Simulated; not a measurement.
The parent structure is AlB₂ (space group P6/mmm, No. 191; a = 2.997 Å, c = 3.266 Å; relaxed with 0.1 eV smearing). Axes: x lies along a and z along c of the hexagonal cell.

Computed with PBEsol (PAW, no spin-orbit coupling).

The change: uniaxial stress, 2 GPa tension along z, with the cell and atoms free to relax against it.

### Question
How does this affect the mean lateral Poisson ratio?

### Answer
The mean lateral Poisson ratio comes out as 0.01.

Load acts through the strain it causes; cell and atoms are relaxed under it. Beyond what the load breaks, stability against distortions was not tested. The final runs are not spin-polarised. An odd electron count without spin: AlB2.
